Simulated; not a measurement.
**C, element substitutions**

Base system: C in the diamond structure (space group Fd-3m, No. 227; a = 3.554 Å).

Each row replaces one element on all its sites; cell and atoms are relaxed.

Levels (PAW): PBEsol (420 eV, spin-orbit coupling left out); r2SCAN (500 eV, spin-orbit coupling left out).

Pressures by level, all at the geometries relaxed with PBEsol:

```tsv
case	PBEsol	r2SCAN
base	0.0 GPa	2.5 GPa
C → H	0.0 GPa	0.0 GPa
C → Sn	0.0 GPa	?
C → I	0.0 GPa	?
```

### Question
What belongs in the blanks?

### Answer

- C → Sn, r2SCAN: 0.5 GPa
- C → I, r2SCAN: 0.9 GPa

Single points use the geometry relaxed with PBEsol. Their cutoffs differ, which shifts pressures a little. No phonon test of stability was made. As relaxed here, H and I are hypothetical phases, not in the database extracts checked.
